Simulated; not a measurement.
## By hand: surface energy of the Pt(111) slab, the mean of its two faces

Consider the surface energy of the Pt(111) slab, the mean of its two faces. Reaction: 7 Pt (fcc) → cell A.

A: a slab of Pt (fcc, Fm-3m) cut along (111), 7 atoms, hexagonal cell of 2.81 Å (6.8 Å²), symmetry P-3m1, 13.7 Å thick under 16 Å of vacuum, in-plane vectors held at the crystal's; planes from bottom to top: Pt × 7; all atoms within 0.5 Å of the crystal's sites, so no reconstruction; spin state with PBE: run without spin.

Setting: static, neutral cells (PAW) whose structures rest at the PBE level. The program runs with its default PAW set. Other levels take these structures. The lattices are those relaxed with PBE, so at other levels the solids can be strained, which adds to the spread. Spin-orbit coupling is left out.

Total energies of the cells in eV, at zero smearing width. They compare only within one column; the weights balance every element.

| cell | atoms | weight | PBE+D3(BJ) | RPBE |
|---|---|---|---|---|
| A: Pt(111) slab | 7 | +1 | -87664.31548 | -87756.43546 |
| Pt (fcc) | 1 | −7 | -12523.76708 | -12536.78721 |

PBE+D3(BJ): (-87664.31548) − 7 × (-12523.76708) = 2.0541 eV; dividing by 2 × 6.832 Å² and converting at 16.022 J/m² per eV/Å² gives 2.41 J/m².

RPBE: (-87756.43546) − 7 × (-12536.78721) = 1.0750 eV; dividing by 2 × 6.832 Å² and converting at 16.022 J/m² per eV/Å² gives 1.26 J/m².
